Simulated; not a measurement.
Band gap of ZrO₂ (Pca2₁, No. 29) at several levels of theory

No measured value is used here.

| level (code) | value (eV) | cell (Å³/atom) |
|---|---|---|
| LDA | 3.89 | 10.96 |
| PBE+SOC | 3.93 (indirect) | 11.22 |
| PBEsol+SOC | 3.87 (indirect) | 11.22 |
| PBE-D3(BJ) | 3.88 | 11.38 |
| PBE-D4 | 3.89 | 11.40 |
| r²SCAN+SOC | 4.45 (indirect) | 11.22 |
| r²SCAN-D4 | 4.42 | 11.32 |
| r²SCAN+rVV10 | 4.40 | 11.30 |
| HSE06+SOC | 5.56 (indirect) | 11.22 |
| PBE0 | 6.28 | 11.39 |

Computed values are for a static lattice. Levels without +SOC have no spin–orbit coupling; where heavier elements are present it shifts gaps, mostly down, and can invert bands.  LDA, PBE+SOC, PBEsol+SOC, PBE-D3(BJ), PBE-D4, r²SCAN+SOC, r²SCAN-D4, r²SCAN+rVV10, HSE06+SOC, PBE0: the gap is read on the k mesh or supercell of the run alone and can be too large. Values are at the level's own equilibrium cell; PBE+SOC at the PBEsol cell; PBEsol+SOC at the PBEsol cell; r²SCAN+SOC at the PBEsol cell; HSE06+SOC at the PBEsol cell; PBE0 at the r²SCAN cell. Cutoffs and k meshes differ between the levels. The program's density-functional and Hartree–Fock values are scalar-relativistic unless marked +SOC, with PAW data made under PBE.

The program is an electronic-structure code.
